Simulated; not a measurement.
Starting structure for Si on the (0001) surface of wurtzite GaN (2x2 N adatom at H3; a constructed slab, bottom: 3 H on 4 bottom sites), one in a cell of 36 Å², started at the site 'over Ga at depth 1.1 Å #2'.

Host crystal: wurtzite GaN, with a band gap (PBE, scalar-relativistic without spin-orbit coupling).

```
CELL_PARAMETERS angstrom
      6.43695     0.00000     0.00000
     -3.21848     5.57456     0.00000
      0.00000     0.00000    32.50000
ATOMIC_POSITIONS crystal
  N  0.33363 0.16637 0.33318
  N  0.83274 0.16638 0.33321
  N  0.33362 0.66726 0.33321
  N  0.83335 0.66665 0.33094
  Ga 0.16669 0.33331 0.35248
  Ga 0.67403 0.34816 0.35132
  Ga 0.15184 0.82597 0.35132
  Ga 0.67410 0.82590 0.35124
  N  0.16667 0.33333 0.41225
  N  0.66667 0.33333 0.41225
  N  0.16667 0.83333 0.41225
  N  0.66667 0.83333 0.41225
  Ga 0.33333 0.16667 0.43213
  Ga 0.83333 0.16667 0.43213
  Ga 0.33333 0.66667 0.43213
  Ga 0.83333 0.66667 0.43213
  N  0.33312 0.16688 0.49233
  N  0.83456 0.16848 0.49280
  N  0.33152 0.66544 0.49280
  N  0.83413 0.66587 0.49286
  Ga 0.16833 0.33167 0.51330
  Ga 0.66339 0.33175 0.51312
  Ga 0.16825 0.83661 0.51312
  Ga 0.66669 0.83331 0.51197
  N  0.16996 0.33004 0.57403
  N  0.65995 0.32997 0.57393
  N  0.17003 0.84005 0.57393
  N  0.66659 0.83341 0.57190
  Ga 0.33334 0.16666 0.59999
  Ga 0.83436 0.16897 0.59168
  Ga 0.33103 0.66564 0.59168
  Ga 0.83445 0.66555 0.59162
  N  0.33330 0.16670 0.66634
  N  0.83112 0.16239 0.65147
  N  0.33761 0.66888 0.65147
  N  0.83120 0.66880 0.65142
  Ga 0.14780 0.35220 0.67976
  Ga 0.70424 0.35218 0.67976
  Ga 0.14782 0.79576 0.67976
  Ga 0.66668 0.83332 0.66007
  H  0.33200 0.16800 0.30162
  H  0.83602 0.16807 0.30164
  H  0.33193 0.66398 0.30164
  N  0.99993 0.50007 0.71480
  Si 0.70424 0.35218 0.75357
```

Method: PBE (plane waves to 420 eV, PAW).

Slab: 45 atoms, 13.4 Å thick at the start with caps and adatoms under the adsorbate (thin: gaps and levels are the slab's own); k 4x4x1, smearing 0.01 eV, dipole-corrected; 23 atoms held, the rest relaxed; no symmetry held; spin-polarised, no spin-orbit, no U, no dispersion correction. Held atoms (counted from 1): 1, 2, 3, 4, 5, 6, 7, 8, 9, 10, 11, 12, 13, 14, 15, 16, 17, 18, 19, 20, 41, 42, 43.

### Question
Which atoms move most when this structure relaxes, how far, and what energy is gained?

### Answer
the energy falls by 1.73 eV; the adsorbate broke or entered a bond of the host. The run ends with a moment of 0.0 μB a cell, a value that depends on the mesh. At the end it is bonded to Ga + N. In PBE it is, or lies within 0.03 eV of, the lowest of the starts that converged. Moves over a fifth of the largest (Å, atoms counted from 1):

```json
[
 {"atom": "Si45", "Δx": "0.96", "Δy": "0.55", "Δz": "-0.02"},
 {"atom": "N44", "Δx": "0.70", "Δy": "0.40", "Δz": "0.21"},
 {"atom": "Ga38", "Δx": "-0.27", "Δy": "-0.16", "Δz": "0.19"}
]
```

Path of the relaxation:

```
step  E − E_final (eV)
----  ----------------
1                1.735
2                1.242
4                0.562
5                0.378
7                0.082
8                0.035
10               0.001
11               0.000
```
